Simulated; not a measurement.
The parent structure is BaTe in the rock salt structure (space group Fm-3m, No. 225; a = 7.0644 Å). Axes: x, y, z lie along the cube axes.

Method: plane-wave PAW DFT at the PBE level (unnamed code 420 eV), without spin-orbit coupling.

Strains are applied to the cell and any free atomic positions relax; under biaxial strain the out-of-plane vector relaxes too.

One change was made to it. Results:

```tsv
quantity	base	after
band gap	1.66 eV	1.68 eV
valence-band top at Γ (three highest levels, from the VBM)	0.00, 0.00, 0.00 eV	0.00, -0.04, -0.04 eV
energy relative to the base (free energy F)	0 meV/atom	+4.3 meV/atom
electron mass	1.3 mₑ along k, 0.28 mₑ across (at X)	1.3 mₑ along k, 0.29 mₑ across (at X)
```

Which of these changes matches the shifts?
A. biaxial strain −1.50 %, plane normal [001], relaxed out of plane
B. biaxial strain +2.50 %, plane normal [001], relaxed out of plane
C. biaxial strain +1.50 %, plane normal [001], relaxed out of plane

C, biaxial strain +1.50 %, plane normal [001], relaxed out of plane. For comparison, the valence-band top at Γ in the other runs: biaxial strain +2.50 %, plane normal [001], relaxed out of plane gives 0.00, -0.06, -0.06 eV; biaxial strain −1.50 %, plane normal [001], relaxed out of plane gives 0.00, 0.00, -0.04 eV.

Spin-orbit coupling, missing from the scalar runs, can matter with Te. Masses are band curvatures over ±0.01 Å⁻¹ around the edge. Along k means along the line from Γ to the band edge. Whether these cells are dynamically stable was not tested.
